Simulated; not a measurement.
# A computed series for HgS: response to strain

The reference is HgS in the rock salt structure (space group Fm-3m, No. 225; a = 5.454 Å; a model cell, its experimental status unchecked; relaxed with 0.1 eV smearing). Axes: x, y, z lie along the cube axes.

Strains are applied to the cell and any free atomic positions relax; under biaxial strain the out-of-plane vector relaxes too; under stress the whole cell relaxes.

The values are results of Kohn–Sham DFT with the PBEsol functional, run with PAW and 420 eV plane waves, no spin-orbit coupling, earlier PAW set, not measurements.

Notes on the quantities. energy relative to the base: free energy F; pressure: mean of the normal stresses, compression positive.

| change | energy relative to the base | pressure | space group | shortest interatomic distance |
|---|---|---|---|---|
| base | 0 meV/atom | 0.0 GPa | Fm-3m (No. 225) | 2.727 Å |
| biaxial strain −1.84 %, plane normal [001], relaxed out of plane | +3.7 meV/atom | 1.1 GPa | I4/mmm (No. 139) | 2.677 Å |
| biaxial strain +4.73 %, plane normal [001], relaxed out of plane | +25 meV/atom | -2.6 GPa | I4/mmm (No. 139) | 2.614 Å |
| isotropic strain −5.94 % | +0.210 eV/atom | 23.7 GPa | Fm-3m (No. 225) | 2.565 Å |
| isotropic strain −0.43 % | +0.9 meV/atom | 1.1 GPa | Fm-3m (No. 225) | 2.715 Å |
| isotropic strain +1.37 % | +8.3 meV/atom | ___ | Fm-3m (No. 225) | 2.764 Å |
| isotropic strain +1.63 % | ___ | -3.5 GPa | Fm-3m (No. 225) | 2.771 Å |
| isotropic strain +5.59 % | +116 meV/atom | -8.8 GPa | Fm-3m (No. 225) | 2.879 Å |
| uniaxial strain ε_zz = +1.72 % | +1.8 meV/atom | -1.3 GPa | I4/mmm (No. 139) | 2.727 Å |
| uniaxial stress, 2 GPa tension along x | +7.8 meV/atom | – | I4/mmm (No. 139) | 2.674 Å |

Problem. What belongs in the blanks?

Solution. 
- isotropic strain +1.37 %, pressure: -3.0 GPa
- isotropic strain +1.63 %, energy relative to the base: +12 meV/atom

Stability under load was not tested beyond the relaxation. The final runs are not spin-polarised. This is not the structure that HgS has at room temperature and ambient pressure.
